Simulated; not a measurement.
# Carrier properties of CsCl (Fm-3m)

Here is the system:

```yaml
crystal:
  lattice:
    - [0.00000, 3.44909, 3.44909]
    - [3.44909, 0.00000, 3.44909]
    - [3.44909, 3.44909, 0.00000]
  atoms:
    - { symbol: Cs, position: [0.00000, 0.00000, 0.00000] }
    - { symbol: Cl, position: [0.50000, 0.50000, 0.50000] }
```

All values below come from PBEsol, rigid bands (plane waves, PAW, scalar-relativistic). Cell: cell and atoms relaxed with PBEsol.

- band gap = 4.89 eV
- electron conductivity mass (300 K, dilute) = 0.41 mₑ
- hole conductivity mass (300 K, dilute) = 2.4 mₑ
- effective density of states N_c (300 K) = 6.8e18 cm⁻³
- effective density of states N_v (300 K) = 2.5e21 cm⁻³
- density-of-states mass, electrons = 0.42 mₑ
- density-of-states mass, holes = 21 mₑ
- Seebeck coefficient, n-type 1e19 cm⁻³, 300 K = -189 μV/K
- Seebeck coefficient, p-type 1e19 cm⁻³, 300 K = 694 μV/K

Rigid bands; masses and Seebeck coefficients take one relaxation time τ for all states and one kind of carrier; polarons and phonon drag are left out. Spin-orbit coupling is left out; where it splits the top of the valence band, N_v and the p-type Seebeck coefficient come out somewhat high without it.

CsCl (Fm-3m) is not the form stable at room temperature and pressure; it is a metastable, high-pressure, high- or low-temperature or hypothetical form.
